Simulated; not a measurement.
# Migration barriers: S vacancy in Zn(GaS2)2 (I-4), charge state +2

Consider S vacancy in Zn(GaS2)2 (I-4), charge state +2. The numbers are results of PBE, PAW (plane waves to 420 eV), not measurements.

Cell of 56 host sites held at the relaxed PBE lattice; the Γ point alone; Fermi-Dirac width 0.01 eV, spin-restricted; finite-size errors left in. No zero-point or tunnelling terms. The charge state is imposed; whether it is stable for some Fermi level was not computed. Forms of the defect that were not tried may lie lower.

Barriers: single points on a 2×2×2 k-point mesh shifted by half a step at the bands' geometries (they differ from the bands' own by up to 0.19 eV, and are uncertain by about as much).

| Route | Start site over the lowest site run (eV) | Hop (Å) | Forward barrier (eV) | Backward barrier (eV) | Neighbours at the start | Neighbours at the saddle | Saddle order | Forward, on the band's own sampling (eV) |
|---|---|---|---|---|---|---|---|---|
| one S atom jumps into the vacancy from a nearby S site | 0.00 | 3.51 | 0.91 | 0.91 | Ga at 2.22, Ga at 2.33; Zn at 2.38 Å | Ga at 2.21, Ga at 2.77; Zn at 2.50 Å | inconclusive | 0.72 |
| one S atom jumps into the vacancy from a nearby S site | 0.00 | 3.92 | 1.28 | 1.28 | Ga at 2.21, Ga at 2.33; Zn at 2.39 Å | Ga at 2.15; Zn at 2.36 Å | first order | 1.13 |
| one S atom jumps into the vacancy from a nearby S site | 0.00 | 3.78 | 1.29 | 1.29 | Ga at 2.22, Ga at 2.34; Zn at 2.42 Å | Ga at 2.18, Ga at 2.60, Ga at 2.64 Å | first order | 1.11 |
| one S atom jumps into the vacancy from a nearby S site | 0.00 | 3.87 | 1.32 | 1.32 | Ga at 2.21, Ga at 2.34; Zn at 2.42 Å | Ga at 2.15; Zn at 2.40 Å | first order | 1.16 |
| one S atom jumps into the vacancy from a nearby S site | 0.00 | 3.94 | 1.47 | 1.47 | Ga at 2.31, Ga at 2.32; Zn at 2.26 Å | Ga at 2.28; Zn at 2.20 Å | first order | 1.32 |

Paths come from CI-NEB runs. Of the routes that converged, the lowest barrier top lies 0.91 eV above the lowest of the sites run (one S atom jumps into the vacancy from a nearby S site, 3.51 Å away); the check of its saddle order was inconclusive, so it may not be a true first-order saddle point; other sites, such as split forms, and other routes may lie lower.
